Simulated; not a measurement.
# BiOF with two functionals, pressure 75 GPa

Consider BiOF (space group P4/nmm, No. 129; a = 3.8006 Å, c = 6.2407 Å).

(Cell as relaxed with PBE.)

Levels (PAW): PBE (420 eV, without spin-orbit coupling); PBEsol (420 eV, without spin-orbit coupling).

Each level relaxes its own structure.

```tsv
base	PBE	PBEsol
volume per atom	15.02 Å³	14.34 Å³
lattice parameter a	3.801 Å	3.737 Å
band gap	3.15 eV	3.17 eV
```

The change: a hydrostatic pressure of 75 GPa.

```tsv
quantity	PBE	PBEsol
c/a ratio	1.625	…
volume per atom	10.50 Å³	…
```

Problem. Given the PBE results, estimate those of PBEsol.

Solution. 
- c/a ratio, PBEsol: 1.619
- volume per atom, PBEsol: 10.25 Å³

PBE's c/a ratio lies 0.006 above PBEsol's; PBE's volume per atom lies 0.25 Å³ above PBEsol's (2.5 %). Neither level is exact; PBEsol is the comparison here, not a measurement.

Spin-orbit coupling, missing from the scalar runs, can matter with Bi. Load acts through the strain it causes; cell and atoms are relaxed under it. Stability against distortions was not tested. No other phases were tried under pressure.
